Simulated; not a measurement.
MoTe2: response to strain

Start from MoTe$_{2}$ (space group P6_3/mmc, No. 194; a = 3.434 Å, c = 13.329 Å; layered, stacked along the Cartesian z axis).

Strains are applied to the cell and any free atomic positions relax.

Computed with Kohn–Sham DFT with the PBEsol-D3(BJ) functional, run with PAW and 420 eV plane waves, no SOC.

Notes on the quantities. energy relative to the base: free energy F.

| isotropic strain (%) | energy relative to the base (meV/atom) |
|---|---|
| 0 | 0.0 |
| 0.6 | 1.4 |
| 1.2 | ? |
| 1.8 | 12.3 |
| 2.4 | 21.3 |
| 3 | 32.3 |

Q: Fit ΔE = Aε² + Bε³ (ε in %) to the rows shown and predict the withheld row.

A: Least squares on the printed values gives A = 4.11 and B = -0.17 meV/atom (largest residual 0.0 meV/atom); this predicts 5.6 meV/atom, and the run gives 5.6 meV/atom, in agreement.

No phonon test of stability was made.
